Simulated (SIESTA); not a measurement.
# Short convergence ladders for CdSe (R3m, 2 atoms in the cell)

```
CELL_PARAMETERS angstrom
      0.00000     3.04013     3.04013
      3.04013     0.00000     3.04013
      3.04013     3.04013     0.00000
ATOMIC_POSITIONS crystal
  Cd 0.00475 0.00475 0.00475
  Se 0.25000 0.25000 0.25000
```

Base method: LDA PW92, numerical atomic orbitals DZP, PseudoDojo LDA standard norm-conserving potentials (rewritten from UPF to PSML) in SIESTA.

Base settings: XC.functional = LDA; XC.authors = PW92; potentials = PseudoDojo LDA standard; PAO.BasisSize = DZP; PAO.EnergyShift = 0.01 Ry; MeshCutoff = 400 Ry; kgrid.MonkhorstPack = 3 3 3; OccupationFunction = FD; ElectronicTemperature = 116.05 K; MaxSCFIterations = 150.

**The cutoff of the real-space grid**

The second cell is the first with its lattice scaled by 0.98.

The mesh stays at the base's, so the ladder's end is converged at best in this setting alone.

Only quantities that move along the ladder and can be compared are tabulated; the gap is left out on so coarse a mesh.

```tsv
MeshCutoff	free energy less the last step's (meV/atom)	energy of the compressed cell less the first (meV/atom)	pressure (GPa)	largest difference of a force vector from the last step's (eV/Å)
200 Ry (202 Ry used)	-1.68	-3.18	-2.30	0.008
220 Ry (230 Ry used)	0.67	-6.69	-2.36	0.005
280 Ry (291 Ry used)	-0.53	-4.10	-2.40	0.004
320 Ry (359 Ry used)	0.54	-6.35	-2.19	0.004
480 Ry (517 Ry used)	0.25	-5.53	-2.29	0.001
540 Ry (561 Ry used)	0.09	-5.24	-2.43	0.004
600 Ry (654 Ry used)	-0.24	-5.12	-2.25	0.003
800 Ry (807 Ry used)	-0.30	-5.12	-2.36	0.001
960 Ry (1163 Ry used)	0.00	-5.24	-2.33	0.000
```

Coarsest MeshCutoff that holds the free energy within 1 meV/atom of the last step, with all finer ones: 220 Ry (230 Ry used); the step before is off by 1.7 meV/atom.

Coarsest MeshCutoff that holds the energy of the compressed cell less the first within 1 meV/atom of the last step, with all finer ones: 480 Ry (517 Ry used); the step before is off by 1.1 meV/atom.

**The setting basis size**

Level: DFT, LDA PW92, numerical atomic orbitals TZDP, PseudoDojo LDA standard norm-conserving potentials (rewritten from UPF to PSML).

Moved along: PAO.BasisSize.

The second cell is the first with its lattice scaled by 0.98.

The mesh stays at the base's, so the ladder's end is converged at best in this setting alone.

The sets are ordered by size and need not be nested.

Only quantities that move along the ladder and can be compared are tabulated; the gap is left out on so coarse a mesh.

```tsv
basis (functions)	energy of the compressed cell less the first (meV/atom)	pressure (GPa)	largest difference of a force vector from the last step's (eV/Å)
SZ (19)	17.03	-0.36	0.039
SZP (27)	-1.96	-2.39	0.054
DZ (29)	-0.53	-2.07	0.043
DZP (37)	-5.53	-2.29	0.008
TZP (47)	-11.84	-2.85	0.012
TZDP (55)	-10.67	-2.64	0.000
```

Coarsest basis (functions) that holds the pressure within 1 GPa of the last step, with all finer ones: SZP (27); the step before is off by 2.3 GPa.

Coarsest basis (functions) that holds the energy of the compressed cell less the first within 2 meV/atom: not settled: the last two steps still differ by 1.2 meV/atom, over half the tolerance, so the ladder does not show it.

Coarsest basis (functions) that holds the forces within 0.02 eV/Å: not settled: the last two steps still differ by 0.012 eV/Å, over half the tolerance, so the ladder does not show it.

**The relaxed cell against the cutoff**

On CdSe (F-43m, 2 atoms in the cell): atoms on their sites.

In this ladder: MD.TypeOfRun = CG; MD.Steps = 40; MD.MaxForceTol = 0.02 eV/Ang; MD.VariableCell = true; MD.MaxStressTol = 0.05 GPa.

The mesh stays at the base's, so the ladder's end is converged at best in this setting alone.

Only quantities that move along the ladder and can be compared are tabulated; the gap is left out on so coarse a mesh.

| MeshCutoff | relaxed volume (Å³/atom) | relaxation steps |
|---|---|---|
| 200 Ry (207 Ry used) | 27.080 | 2 |
| 280 Ry (298 Ry used) | 27.125 | 3 |
| 340 Ry (369 Ry used) | 26.965 | 4 |
| 480 Ry (531 Ry used) | 27.005 | 4 |
| 600 Ry (672 Ry used) | 26.987 | 4 |
| 800 Ry (829 Ry used) | 27.007 | 4 |

Coarsest MeshCutoff that holds the relaxed volume within 0.054 Å³/atom of the last step, with all finer ones: 340 Ry (369 Ry used); the step before is off by 0.12 Å³/atom.

At the lowest cutoff the cell relaxes to a volume 0.3 % larger than at the highest.

On the base run: the starting cell has typed, rounded lattice constants, without a prior relaxation at this level. Its lattice was rescaled by up to half a per cent. One atom was moved a little off its site on purpose. Values carry the incompleteness of an atom-centred basis.

Left out of this page: 9 runs of the series outside the window shown, repeating another row's setting, or not comparable.
